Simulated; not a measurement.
The parent structure is B (space group R-3m, No. 166; a = 4.8985 Å, c = 12.5455 Å (hexagonal axes)).

(Cell as relaxed with PBE.)

Levels (PAW, earlier PAW set): PBE (420 eV, spin-orbit coupling left out); r2SCAN (500 eV, no spin-orbit coupling).

Each level relaxes its own structure.

| base | PBE | r2SCAN |
|---|---|---|
| volume per atom | 7.24 Å³ | 7.22 Å³ |
| lattice parameter a | 4.898 Å | 4.898 Å |
| band gap | 1.45 eV | 1.62 eV |

Perturbation: an isotropic linear strain of +3.22 %, atoms relaxed at fixed cell.

```tsv
quantity	PBE	r2SCAN
shift of the gap caused by the change	+0.20 eV	(withheld)
hole mass	2.5 mₑ along k, 0.23 mₑ across (at T)	(withheld)
pressure (mean of the normal stresses, compression positive)	-166.7 kbar	(withheld)
energy relative to the base (free energy F)	+41 meV/atom	(withheld)
```

Given the PBE results, estimate those of r2SCAN.


- shift of the gap caused by the change, r2SCAN: +0.22 eV
- hole mass, r2SCAN: 2.3 mₑ along k, 0.22 mₑ across (at T)
- pressure (mean of the normal stresses, compression positive), r2SCAN: -170.1 kbar
- energy relative to the base (free energy F), r2SCAN: +41 meV/atom

PBE's pressure lies 3.4 kbar above r2SCAN's; the two agree on the energy relative to the base. Neither level is exact; r2SCAN is the comparison here, not a measurement.

Masses are band curvatures over ±0.01 Å⁻¹ around the edge. Along k means along the line from Γ to the band edge. Stability against distortions was not tested.
